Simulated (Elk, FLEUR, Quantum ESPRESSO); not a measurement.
## NdBPd₃ (Pm-3m, 5 atoms in the cell) computed with different codes at matched settings

Self-consistent single point.

```
CELL_PARAMETERS angstrom
      4.39894     0.00000     0.00000
      0.00000     4.39894     0.00000
      0.00000     0.00000     4.39894
ATOMIC_POSITIONS crystal
  Nd 0.00000 0.00000 0.00000
  B  0.50000 0.50000 0.50000
  Pd 0.00000 0.50000 0.50000
  Pd 0.50000 0.00000 0.50000
  Pd 0.50000 0.50000 0.00000
```
Moments meant for the start (each program seeds them in its own way; μB, in the order of the atoms Nd B Pd Pd Pd): 3.0 0.0 0.0 0.0 0.0.

All programs got the same cell, k-point mesh and kind of occupations, and the same starting moments (in Quantum ESPRESSO's words: occupations = smearing; smearing = gauss; degauss = 0.0036749 Ry; nspin = 2; K_POINTS = automatic 7 7 7 0 0 0); potentials, basis and cutoffs are each program's usual ones.

| code | model | size of the net moment (μB/atom) | cutoff |
|---|---|---|---|
| Quantum ESPRESSO | LDA (PZ), SSSP 1.1.2 efficiency (PBE) pseudopotentials | 0.63 | 60 Ry |
| Elk | LDA (PW92), all-electron FP-LAPW, Elk's shipped species files, APW+lo basis with extra local orbitals | 0.66 | rgkmax 8 |
| FLEUR | LDA (Perdew-Zunger), all-electron FLAPW (FLEUR), scalar-relativistic valence | 0.67 | Kmax 4.3 1/bohr |

The spread over the programs that give each value: size of the net moment within 0.04 μB/atom.

The starting cell comes from a database of computed structures (which also holds hypothetical and non-ambient phases and stackings), without a prior relaxation at this level. Its lattice was rescaled by a random factor within 2.5 % of one. On Quantum ESPRESSO's run: Spin-orbit coupling is off. With one magnetic atom in the cell only a parallel order is possible. With U or open f shells several self-consistent states can exist. The f electrons are in the valence without U or exact exchange, which can misplace them near the Fermi level. Spin-orbit terms, which matter for f shells, are left out. In the base run, with a pressure of about -12 GPa the cell is away from its equilibrium volume at this level.

**Question.** Why do the programs differ, and what cannot be compared?

**Answer.** Differences of this kind can come from the potentials, where these differ, and from what each basis and cutoff leave unconverged. The valence holds different numbers of electrons (Quantum ESPRESSO 71, FLEUR 65). The zero of total energies and Fermi levels follows the potentials and each program's conventions, so they are not compared here. Elk and FLEUR treat all electrons, but the usual bases taken here (sphere radii, linearisation, local orbitals, empty states) were not tested for convergence, so the values are no reference for the others. The same LDA comes in different parametrisations, which differ slightly. Site moments depend on each program's spheres or projections; the total moment of the cell does not.

Left out of this page: unnamed code (with a known weakness of the program); GPAW (failed or unconverged).
